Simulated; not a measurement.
Start of a relaxation of (AlP)5/(GaP)4 zinc blende (111) superlattice on GaAs:

```
CELL_PARAMETERS angstrom
      4.06308     0.00000     0.00000
     -2.03154     3.51873     0.00000
      0.00000     0.00000    27.73053
ATOMIC_POSITIONS crystal
  Al 0.00000 0.00000 0.00000
  P  0.00000 0.00000 0.08333
  Al 0.33333 0.66667 0.11111
  P  0.33333 0.66667 0.19444
  Al 0.66667 0.33333 0.22222
  P  0.66667 0.33333 0.30556
  Al 0.00000 0.00000 0.33333
  P  0.00000 0.00000 0.41667
  Al 0.33333 0.66667 0.44444
  P  0.33333 0.66667 0.52778
  Ga 0.66667 0.33333 0.55556
  P  0.66667 0.33333 0.63889
  Ga 0.00000 0.00000 0.66667
  P  0.00000 0.00000 0.75000
  Ga 0.33333 0.66667 0.77778
  P  0.33333 0.66667 0.86111
  Ga 0.66667 0.33333 0.88889
  P  0.66667 0.33333 0.97222
```

The numbers are results of PBE (plane waves to 420 eV, PAW), not measurements. No spin–orbit coupling. Its k-point mesh 9×9×1, Fermi–Dirac width 0.01 eV.

Held fixed: cell quantities a, b, angles; free forces relaxed under 0.02 eV/Å.

### Question
What does it relax into, and how much energy is released?

### Answer
The energy falls by 0.196 eV, and the end has space group P3m1, which the start had and the run cannot lower.

```
CELL_PARAMETERS angstrom
      4.06308     0.00000     0.00000
     -2.03154     3.51873     0.00000
      0.00000     0.00000    28.08115
ATOMIC_POSITIONS crystal
  Al 0.00000 0.00000 0.99948
  P  0.00000 0.00000 0.08454
  Al 0.33333 0.66667 0.11050
  P  0.33333 0.66667 0.19550
  Al 0.66667 0.33333 0.22145
  P  0.66667 0.33333 0.30645
  Al 0.00000 0.00000 0.33241
  P  0.00000 0.00000 0.41742
  Al 0.33333 0.66667 0.44319
  P  0.33333 0.66667 0.52797
  Ga 0.66667 0.33333 0.55439
  P  0.66667 0.33333 0.63939
  Ga 0.00000 0.00000 0.66561
  P  0.00000 0.00000 0.75068
  Ga 0.33333 0.66667 0.77693
  P  0.33333 0.66667 0.86197
  Ga 0.66667 0.33333 0.88839
  P  0.66667 0.33333 0.97375
```
